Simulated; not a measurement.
We look at the formation energy of LiF (I4/mmm) from the elements. Reaction: Li (bcc) + 1/2 F2 (gas) → LiF (I4/mmm). A negative value means that the right-hand side lies lower. The value is per atom of the solid.

LiF (I4/mmm), 4 atoms in the cell, strained: lattice held at the given values, k-point mesh 11×11×7 on the run's own vectors.
```xyz
4
Lattice="2.7510 0.0000 0.0000 0.0000 2.7510 0.0000 0.0000 0.0000 4.1185" Properties=species:S:1:pos:R:3 pbc="T T T"
Li     0.0000     0.0000     0.0000
F      1.3755     1.3755     0.0000
F      0.0000     0.0000     2.0592
Li     1.3755     1.3755     2.0592
```

Li (bcc, Im-3m), 1 atom in the cell, k-point mesh 24×24×24 on the run's own vectors. Conventional cell: a = b = c = 3.439 Å, α = β = γ = 90.00°.

An isolated F2 molecule (singlet) in a box of 11 × 11 × 13 Å.

Plane-wave PAW calculations with the program, its default PAW set, cutoff 420 eV, 500 eV for r2SCAN. The structures are at rest with PBE, within the held lattices; other levels are single points on them. HSE06 runs on coarser k-point meshes, mended by the PBE difference between the two meshes. Some cells are metallic or hold partly filled levels, where a hybrid on a coarse mesh is less sure. Neutral cells; Fermi-Dirac smearing of at most 0.10 eV in the solids, energies taken to zero width. The lattices are those relaxed with PBE or held as stated, so at other levels the solids can be strained, which adds to the spread. A dispersion term (D3(BJ), or D4 for r2SCAN) was computed beside these levels and is taken off wherever the name lacks it. Nuclei at rest; no vibrational terms.

Question: Predict the value from r2SCAN.

Answer: -3.17 eV/atom, for Li (bcc) + 1/2 F2 (gas) → LiF (I4/mmm).

Question: How does the value move with the functional?

Answer: 
```
Level  value (eV/atom)  less r2SCAN
-----  ---------------  -----------
HSE06            -3.07         0.10
```

The levels span 0.10 eV/atom, from r2SCAN (-3.17) to HSE06 (-3.07).
